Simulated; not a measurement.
Ti₃AlB (model structure, started from the Ni3MgC type, Pm-3m, No. 221, 5 atoms in the cell)

The numbers are results of LDA (plane waves, PAW), not measurements.

Run with plane-wave cutoff 520 eV, 12×12×12 k mesh, Fermi–Dirac smearing 0.05 eV, no spin polarisation, scalar-relativistic PAW data made under PBE.

Cell (relaxed at this level):

```cif
data_AlBTi3
_chemical_formula_sum 'Al1 Ti3 B1'
_space_group_name_H-M_alt 'P 1'
_space_group_IT_number 1
_cell_length_a 4.19315
_cell_length_b 4.19315
_cell_length_c 4.19315
_cell_angle_alpha 90.000
_cell_angle_beta 90.000
_cell_angle_gamma 90.000
loop_
_space_group_symop_operation_xyz
  'x, y, z'
loop_
_atom_site_label
_atom_site_type_symbol
_atom_site_fract_x
_atom_site_fract_y
_atom_site_fract_z
_atom_site_occupancy
Al1 Al 0.00000 0.00000 0.00000 1
Ti1 Ti 0.00000 0.50000 0.50000 1
Ti2 Ti 0.50000 0.00000 0.50000 1
Ti3 Ti 0.50000 0.50000 0.00000 1
B1 B 0.50000 0.50000 0.50000 1
```

```yaml
bulk modulus B0: 145 GPa
```

Note: the run has no spin polarisation, so it can have missed a magnetic state; the bulk modulus is −V dP/dV from two relaxed cells at ±2 % in volume; the relaxation could raise the start's symmetry but not lower it, so the cell can be a saddle point.

The computed numbers hold no vibrational or temperature effects.

Computing time: very roughly 50 core-seconds.

A model structure was made by putting elements into a prototype or built by hand; it is no filed structure, need not be a known phase, and can be a saddle point held by its symmetry.

The program is an electronic-structure code.
